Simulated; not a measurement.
# Effect of uniaxial strain ε_zz = −0.60 % on SiO2

Consider SiO2 in the rutile structure (space group P4_2/mnm, No. 136; a = 4.1549 Å, c = 2.6615 Å). Axes: x, y, z lie along a, b, c of the conventional cell.

It is then changed as follows: uniaxial strain ε_zz = −0.60 %, all other strain components held at zero; the atoms relax in the strained cell.

Method: LDA/PAW, no spin-orbit coupling. Settings: 8×8×12 k-points, 0.05 eV Fermi–Dirac smearing.

```tsv
quantity	base	changed	shift
volume per atom	7.66 Å³	7.61 Å³	-0.05 Å³
shortest interatomic distance	1.754 Å	1.748 Å	-0.006 Å
energy relative to the base (free energy F)	0 meV/atom	+0.7 meV/atom	+0.7 meV/atom
pressure (mean of the normal stresses, compression positive)	-0.01 GPa	2.32 GPa	+2.325 GPa
band gap (direct, at Γ)	5.81 eV	5.94 eV	+0.13 eV
stress (xx, yy, zz, yz, xz, xy; compression positive)	–	(1.19, 1.19, 4.57, 0.00, 0.00, 0.00) GPa	–
```

Stability against distortions was not tested.
